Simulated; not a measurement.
# BAsO4: pressure series

Consider BAsO4 (space group I-4, No. 82; a = 4.511 Å, c = 6.799 Å).

Cell and atoms are relaxed at each pressure.

Computed with PBEsol (PAW; 420 eV plane waves; without spin-orbit coupling).

Notes on the quantities. enthalpy: H = E + PV relative to the base's energy.

```
change            lattice parameter a     gap character       enthalpy
----------------  -------------------  ----------------  -------------
base                          4.511 Å   indirect, N → Γ              –
pressure −1 GPa               4.552 Å   indirect, N → Γ  -0.07 eV/atom
pressure 0.3 GPa              4.499 Å   indirect, N → Γ  +0.02 eV/atom
pressure 0.7 GPa              4.484 Å   indirect, N → Γ  +0.05 eV/atom
pressure 1.5 GPa              4.453 Å   indirect, N → Γ  +0.11 eV/atom
pressure 3 GPa                4.397 Å   indirect, N → Γ  +0.21 eV/atom
pressure 5 GPa                4.328 Å   indirect, N → Γ  +0.34 eV/atom
pressure 7.5 GPa              4.246 Å   indirect, S → Γ  +0.51 eV/atom
pressure 10 GPa               4.168 Å  indirect, S₀ → Γ  +0.66 eV/atom
```

Load acts through the strain it causes; cell and atoms are relaxed under it. No phonon test of stability was made. No other phases were tried under pressure.
